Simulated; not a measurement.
Worked example: self-consistent single point of KF (Cm, 2 atoms in the cell) in the unnamed code.

Computed with PBE0, default PAW files made with PBE (plane waves; the unnamed code).

```xyz
2
Lattice="0.0000 2.6544 2.6544 2.6544 0.0000 2.6544 2.6544 2.6544 0.0000" Properties=species:S:1:pos:R:3 pbc="T T T"
K      0.0135    -0.0133    -0.0035
F      2.6409     2.6677     2.6579
```

Reference input (self-consistent single point, DFT, PBE0, plane waves, default PAW files made with PBE): basis.ecutwfc = 420 eV; kpoints.mp_grid.grid = 6 6 6; hamiltonian.xc = pbe0; hamiltonian.pseudopotentials = {kind: paw} (the program's default PAW files); scf.occupations.method = fermi_dirac; scf.occupations.width = 0.02 eV. This run's input differs from it in these lines:

```diff
@@ -21,2 +21,4 @@
     width: 0.02
+  exx:
+    singularity: gygi_baldereschi
 output:
```

Output (repeated stretches shortened):

```
   [... inner SCF lines left out ...]
SCF 1 stopped early in 2 iterations: F = -2348.786145 eV  dr2 = 2.68e-5
Functional: x = 0.75 pbe(κ = 0.804, μ = 0.2195149727645171) + 0.25 exact, c = pbe(β = 0.06672455060314922)
Exchange kernel: α = 0.2500, full range, Gygi–Baldereschi correction, v(0) = 16746.2751 eV·Å³, q-mesh 6×6×6, nearest image of the exchange supercell L = 22.52 …
SCF 2 stopped early in 7 iterations: F = -2349.836234 eV  dr2 = 8.09e-7
hybrid outer 1: dexx = +4.781e-3 eV, tail = 8.68e-6 eV
Exchange kernel: α = 0.2500, full range, Gygi–Baldereschi correction, v(0) = 16746.2751 eV·Å³, q-mesh 6×6×6, nearest image of the exchange supercell L = 22.52 …
SCF 3 converged in 3 iterations: F = -2349.836384 eV  dr2 = 2.37e-9
hybrid outer 2: dexx = +1.769e-7 eV, tail = 9.75e-9 eV, Δε = 2.41e-3 eV (about 8.98e-5 eV left of the loop's levels), ΔF = 6.57e-4 eV/Å (tail 2.74e-4)
hybrid SCF converged: 2 outer / 10 inner (+2 warm-up), last move |dexx| = 1.77e-7 eV, tail = 9.75e-9 eV
Stability not checked (fock_operator)
Free energy (F): -2349.836384 eV
Frozen-core exchange: fock
Internal energy: -2349.836384 eV  (E = F + TS)
E sigma→0 (E₀):  -2349.836384 eV
Fermi energy:    4.143866 eV
--- Forces (eV/Å), atoms counted from 1 ---
  atom   1  K     -0.04589273     0.04534123     0.01181590
  atom   2  F      0.04588428    -0.04533554    -0.01180287
--- Stress (GPa, compression-positive) ---
        1.124957       0.009296       0.002461
        0.009296       1.123833      -0.002387
        0.002461      -0.002387       1.086347
  P = ⅓ Tr σ = 1.1117 GPa (11.117 kbar)
  The stress holds the Pulay correction. Without it, at fixed plane waves, as pw.x and ABINIT print it: P = 0.9532 GPa
```

The run converged, with 12 iterations in all over 3 SCF loops. Against the reference run the pressure moves little (1.14 to 1.11 GPa), the largest force stays at 0.066 eV/Å and the gap on the mesh moves little (9.068 to 9.073 eV).

The starting cell comes from a database of computed structures (which also holds hypothetical and non-ambient phases and stackings), without a prior relaxation at this level. Its atoms were displaced at random from the sites of space group no. 225. The unnamed code's pressure includes its estimate of the finite-basis (Pulay) stress.

Cost on one core of a shared machine: roughly 70 s.

Keys are those of the unnamed code.
